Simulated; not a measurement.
The starting structures come from a database of crystals and need not be the phases stable at ambient conditions.

By PBEsol, the system below comes out a metal.

Open channels of ZnNi (P4/mmm, not sure to be the ambient phase, 2 atoms a cell, 11.6 Å³ an atom) against energy

Computed with PBEsol (plane waves, PAW).

Direction: normal of (100); mesh across the current 34×30; rigid bands, no spin-orbit coupling.

```csv
E − E_F (eV),"G/A, both spins (10¹⁵ S/m²)"
-1.4,?
-1.2,1.6
-1.0,1.9
-0.8,1.2
-0.6,0.88
-0.4,0.79
-0.2,?
0.0,0.70
0.2,0.74
0.4,1.0
0.6,1.1
0.8,1.1
1.0,1.1
1.2,1.1
1.4,1.1
```

**Question.** What belongs in the gaps?

**Answer.** 
- -1.4, G/A, both spins (10¹⁵ S/m²): 0.81
- -0.2, G/A, both spins (10¹⁵ S/m²): 0.68
